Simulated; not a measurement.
```yaml
crystal:
  lattice:
    - [-0.00528, -4.60420, -4.20003]
    - [0.01782, 4.60414, -4.19996]
    - [5.32094, 0.01336, 4.19211]
  atoms:
    - { symbol: Co, position: [0.57869, 0.41389, 0.24815], spin: 1.7 }
    - { symbol: Ru, position: [0.21021, 0.54211, 0.99906] }
    - { symbol: Ru, position: [0.70740, 0.04399, 0.00201] }
    - { symbol: Ru, position: [0.33458, 0.16921, 0.75095] }
    - { symbol: Ru, position: [0.45780, 0.78591, 0.49936] }
    - { symbol: Ru, position: [0.96019, 0.29161, 0.49676] }
    - { symbol: Ru, position: [0.08129, 0.91715, 0.24727] }
    - { symbol: Ru, position: [0.83212, 0.66600, 0.75096] }
    - { symbol: Ru, position: [0.53655, 0.20983, 0.49464] }
    - { symbol: Co, position: [0.16958, 0.33097, 0.24718], spin: 1.7 }
    - { symbol: Ru, position: [0.66609, 0.83137, 0.25181] }
    - { symbol: Co, position: [0.29415, 0.96220, 0.00220], spin: 1.7 }
    - { symbol: Co, position: [0.41639, 0.58493, 0.75157], spin: 1.7 }
    - { symbol: Ru, position: [0.91806, 0.08342, 0.75102] }
    - { symbol: Ru, position: [0.04330, 0.70711, 0.50170] }
    - { symbol: Ru, position: [0.79359, 0.46030, 0.00535] }
```

Calculation: r2SCAN (plane waves to 500 eV, PAW). No spin–orbit coupling. Its k-point mesh 6×6×6, Fermi–Dirac width 0.05 eV.

Give the composition and order of this alloy cell, and its volume and bond lengths.

A 16-atom cell of (Ru,Co) started in the hexagonal close-packed structure, site fractions Ru 0.750, Co 0.250, short-range order -0.06 among the nearest mixed sites of the first mixed sublattice (0 is random, a negative value favours unlike neighbours), space group P1 at the end.
- volume per atom: 12.88 Å³
- Ru–Ru bonds (within 1.22 times the sum of covalent radii): 2.639 Å on average, from 2.577 to 2.721 (53)
- Co–Ru bonds (within 1.22 times the sum of covalent radii): 2.623 Å on average, from 2.557 to 2.687 (38)
- Co–Co bonds (within 1.22 times the sum of covalent radii): 2.619 Å on average, from 2.551 to 2.687 (5)
